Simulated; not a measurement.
**HfO2, pressure series**

The reference is HfO2 (space group Pca2_1, No. 29; a = 5.2941 Å, b = 5.0690 Å, c = 5.1014 Å).

Cell and atoms are relaxed at each pressure.

Level of theory: DFT with PBE, PAW potentials and a 420 eV plane-wave cutoff, scalar-relativistic without spin-orbit coupling.

Computed cases, in order: pressure −2 GPa; pressure −1 GPa; 0 GPa (base); pressure 1.8 GPa; pressure 4.2 GPa; pressure 30 GPa; pressure 45 GPa; pressure 60 GPa.

Task: Between which two neighbouring cases does the gap turn between direct and indirect?

Result: Between pressure 4.2 GPa (4.43 eV, indirect, Γ → k = (0.200, 0.400, 0.400) in the run's primitive reciprocal basis) and pressure 30 GPa (4.70 eV, direct at Y). The whole series: pressure −2 GPa: 4.38 eV, indirect, Γ → k = (0.200, 0.400, 0.400) in the run's primitive reciprocal basis; pressure −1 GPa: 4.38 eV, indirect, Γ → k = (0.200, 0.400, 0.400) in the run's primitive reciprocal basis; 0 GPa (base): 4.39 eV, indirect, Γ → k = (0.200, 0.400, 0.400) in the run's primitive reciprocal basis; pressure 1.8 GPa: 4.40 eV, indirect, Γ → k = (0.200, 0.400, 0.400) in the run's primitive reciprocal basis; pressure 4.2 GPa: 4.43 eV, indirect, Γ → k = (0.200, 0.400, 0.400) in the run's primitive reciprocal basis; pressure 30 GPa: 4.70 eV, direct at Y; pressure 45 GPa: 3.60 eV, direct at X; pressure 60 GPa: 3.39 eV, direct at X.

With Hf present, leaving out spin-orbit coupling can change the band edges. Load acts through the strain it causes; cell and atoms are relaxed under it. The k-mesh is 5×5×5, Γ-centred, and k = (0.200, 0.400, 0.400) is one of its points, while Y and X lie off this mesh: the true band edge may lie between sampled points, so the kind of gap holds only for the k-points sampled. Stability against distortions was not tested. Competing high-pressure phases were not computed. Along this pressure series the structure jumps between pressure 30 GPa and pressure 45 GPa; the cells at 45 and 60 GPa have space group Pbcm (No. 57), no longer the polar Pca2_1. This is not the structure that HfO2 has at room temperature and ambient pressure. k-point labels follow each cell's own Brillouin zone.
